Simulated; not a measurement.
Terminations of the (113) surface of silicon, measured from the surface '1 pair of surface atoms bonded, H on every dangling bond'. Atoms come from or go to: C: graphite, Cl: ½ Cl2(g), F: ½ F2(g), Ge: germanium, H: ½ H2(g), Si: silicon. ΔE is the energy of forming the row's surface from that one (negative: more stable at these reservoirs); the vacuum level's shift is aligned on the shared bottom. No zero-point or thermal terms. These are constructed structures in small cells; real faces may alloy, dewet or reconstruct in larger ones, and not all known structures of the face are among them. Slabs of about 17 Å, Fermi-Dirac smearing of 0.025 eV. Bottom of the slabs: built like the top, H on every dangling bond, free. Relaxed from the named starts with such symmetry as they have, on meshes of like density; energies extrapolated to zero smearing; spin only where a row says so; no spin-orbit coupling, no U. Brackets mark spin-polarised runs, whose order is one that fits the cell. Where a second, spin-polarised start was run, the lower counts. A dash marks a value that is undefined for that row (no clear gap, or no work function of a gapped slab) or was not read reliably on its mesh.

Computed with PBE (plane waves to 420 eV, PAW).

| surface | atoms added per 1x1 | ΔE per 1x1 (eV) | slab gap (eV) | shift of the vacuum level (eV) |
|---|---|---|---|---|
| 1 pair of surface atoms bonded, Ge on all atoms bonded under the surface atoms, H on every dangling bond | +2 Ge, -2 Si | 0.10 | 1.01 | -0.03 |
| 1 pair of surface atoms bonded, Ge on one of 4 atoms under the surface, no caps | +0.5 Ge, -2 H, -0.5 Si | [?] | 0.59 | 0.29 |
| 1 pair of surface atoms bonded, F on every dangling bond | +2 F, -2 H | -7.11 | 0.98 | 1.67 |
| 1 pair of surface atoms bonded, Cl on 3 of 4 dangling bonds, none on a one-bond Si at depth 0.4 Å [spin, 1.0 μB a cell] | +1.5 Cl, -2 H | -1.72 | 0.57 | 1.02 |
| 1 pair of surface atoms bonded, Ge on all surface atoms, no caps | +2 Ge, -2 H, -2 Si | [?] | 0.55 | 0.05 |
| 1 pair of surface atoms bonded, C on one of 4 atoms under the surface, Cl on every dangling bond (1 C–Si bonds formed; like top atoms buckled by 0.5 Å) | +0.5 C, +2 Cl, -2 H, -0.5 Si | -2.25 | 0.86 | 1.14 |
| 1 pair of surface atoms bonded, Ge on one of 4 surface atoms, Cl on every dangling bond | +2 Cl, +0.5 Ge, -2 H, -0.5 Si | -2.76 | 1.01 | 1.25 |
| 1 pair of surface atoms bonded, no caps | -2 H | [?] | 0.57 | 0.31 |
| 1 pair of surface atoms bonded, H on 3 of 4 dangling bonds, none on a paired Si at depth 0.0 Å [spin, 1.0 μB a cell] | -0.5 H | [?] | [?] | 0.04 |
| 1 pair of surface atoms bonded, Ge on one of 4 surface atoms, no caps | +0.5 Ge, -2 H, -0.5 Si | 1.51 | 0.55 | 0.20 |
| 1 pair of surface atoms bonded, CH3 on every dangling bond (like top atoms buckled by 0.5 Å) | +2 C, +4 H | -1.54 | 1.01 | -0.89 |
| 1 pair of surface atoms bonded, H on all but both atoms of one pair (paired Si at depth 0.0 Å) [spin start, no net moment] | -1 H | 0.99 | 0.46 | 0.16 |

Problem. What belongs in the gaps?

Solution. 
- 1 pair of surface atoms bonded, Ge on one of 4 atoms under the surface, no caps, ΔE per 1x1 (eV): 1.66
- 1 pair of surface atoms bonded, Ge on all surface atoms, no caps, ΔE per 1x1 (eV): 1.18
- 1 pair of surface atoms bonded, no caps, ΔE per 1x1 (eV): 1.65
- 1 pair of surface atoms bonded, H on 3 of 4 dangling bonds, none on a paired Si at depth 0.0 Å [spin, 1.0 μB a cell], ΔE per 1x1 (eV): 0.56
- 1 pair of surface atoms bonded, H on 3 of 4 dangling bonds, none on a paired Si at depth 0.0 Å [spin, 1.0 μB a cell], slab gap (eV): 0.27
